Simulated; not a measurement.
Surface energy of the (0001) surface of Bi2Te3 in its 1x1 cell (cut with top plane Te, bottom plane Te), outermost plane spacing 1.73 Å in the ideal cut, worked from total energies, which count from the potentials' own zero.

Level of theory: PBE with D3(BJ) dispersion (plane waves to 420 eV, PAW).

Slab: 10 atoms, Bi4Te6, 17.6 Å thick at the start; k 7x7x1, smearing 0.025 eV, dipole-corrected; all atoms relaxed; symmetry of the start imposed; no spin, no spin-orbit, no U.

```csv
quantity,value
"slab, Bi4Te6",-91472.2234 eV
"bulk cell, Bi2Te3, on the slab's in-plane mesh",-45736.3512 eV
area of one face,16.670 Å²
```

Question: What surface energy follows, as the mean over the slab's two faces?

Answer: the slab holds N = 2 bulk cells, so E(slab) − N·E(bulk) = 0.479 eV. Divided by 2A = 33.34 Å² this is 14.4 meV/Å², and with 1 eV/Å² = 16.02 J/m², γ = 0.23 J/m².
